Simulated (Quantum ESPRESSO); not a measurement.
Input and output of a self-consistent single point for NiH3 (P6_3/mmc, 8 atoms in the cell) (Quantum ESPRESSO).

Method of the run: LDA (PZ), PSlibrary ultrasoft (LDA) pseudopotentials (plane waves; Quantum ESPRESSO).

```
CELL_PARAMETERS angstrom
      5.10811     0.00000     0.00000
     -2.55405     4.42375     0.00000
      0.00000     0.00000     2.34043
ATOMIC_POSITIONS crystal
  Ni 0.66667 0.33333 0.25000
  Ni 0.33333 0.66667 0.75000
  H  0.41911 0.20955 0.75000
  H  0.58089 0.79044 0.25000
  H  0.20955 0.41911 0.25000
  H  0.79044 0.58089 0.75000
  H  0.79044 0.20955 0.75000
  H  0.20955 0.79044 0.25000
```

Reference input (self-consistent single point, DFT, LDA (PZ), plane waves, PSlibrary ultrasoft (LDA) pseudopotentials): ecutwfc = 55 Ry; ecutrho = 330 Ry; occupations = smearing; smearing = cold; degauss = 0.0036749 Ry; potentials = {Ni: Ni.pz-n-rrkjus_psl.1.0.0.UPF, H: H.pz-rrkjus_psl.1.0.0.UPF}; K_POINTS = automatic 5 5 9 0 0 0; conv_thr = 1e-09 Ry; mixing_beta = 0.7. This run's input differs from it in these lines:

```diff
@@ -20,3 +20,3 @@
 &ELECTRONS
-  conv_thr = 1.0d-9
+  conv_thr = 7.3e-04
   mixing_beta = 0.7
```

Output, abridged:

```
     Self-consistent Calculation

     iteration #  1     ecut=    55.00 Ry     beta= 0.70

     total energy              =    -206.97651197 Ry
     estimated scf accuracy    <       0.30474829 Ry

     iteration #  2     ecut=    55.00 Ry     beta= 0.70

     total energy              =    -206.82732986 Ry
     estimated scf accuracy    <       1.97303511 Ry

     iteration #  3     ecut=    55.00 Ry     beta= 0.70

     total energy              =    -207.11741781 Ry
     estimated scf accuracy    <       0.01164956 Ry

     iteration #  4     ecut=    55.00 Ry     beta= 0.70

     total energy              =    -207.12008122 Ry
     estimated scf accuracy    <       0.00223985 Ry

     iteration #  5     ecut=    55.00 Ry     beta= 0.70
     End of self-consistent calculation

     the Fermi energy is     5.5366 ev

!    total energy              =    -207.12047770 Ry
     estimated scf accuracy    <       0.00022078 Ry
     smearing contrib. (-TS)   =       0.00004276 Ry
     internal energy E=F+TS    =    -207.12052045 Ry

     convergence has been achieved in   5 iterations

     Forces acting on atoms (cartesian axes, Ry/au):

     atom    1 type  1   force =     0.00000000   -0.00000000    0.00000000
     atom    2 type  1   force =     0.00000000    0.00000000   -0.00000000
     atom    3 type  2   force =    -0.00556749   -0.00321439    0.00000000
     atom    4 type  2   force =     0.00556749    0.00321439    0.00000000
     atom    5 type  2   force =    -0.00000000   -0.00642879    0.00000000
   [... lines left out ...]
     Total force =     0.015747     Total SCF correction =     0.004041
   [... lines left out ...]
     SCF correction compared to forces is large: reduce conv_thr to get better values

          total   stress  (Ry/bohr**3)                   (kbar)     P=     -130.51
  -0.00077255  -0.00000000   0.00000000         -113.65       -0.00        0.00
  -0.00000000  -0.00077255  -0.00000000           -0.00     -113.65       -0.00
   0.00000000  -0.00000000  -0.00111645            0.00       -0.00     -164.24

   JOB DONE.
```

The run converged in 5 iterations. Against the reference run the free energy stays essentially unchanged (within 1 meV/atom), the pressure goes from -0.56 to -13.05 GPa and the largest force hardly changes (0.167 to 0.165 eV/Å). The full log also holds: “SCF correction compared to forces is large: reduce conv_thr to get better values”.

The starting cell comes from a database of computed structures (which also holds hypothetical and non-ambient phases and stackings), without a prior relaxation at this level. Spin polarisation is off. The pressure of about -13 GPa comes from the loose conv_thr and says nothing about the cell's volume: the tightly converged reference run gives -0.56 GPa for the same cell.
